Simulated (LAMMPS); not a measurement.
Simulation of a free-standing liquid film of V, 2430 atoms, at 2950 K.

All values are model results, not measurements: classical MD, pair style eam/fs, file VFe_mm.eam.fs, run in LAMMPS.

**Question.** Predict the excess potential energy of the surface, the number density in the middle.

**Answer.** excess potential energy of the surface: 1.7 J/m²; number density in the middle: 0.0677 Å⁻³.

Caution: this liquid lies under the melting point of about 3120 K that EAM-type VFe_mm.eam.fs gives, so it is undercooled.
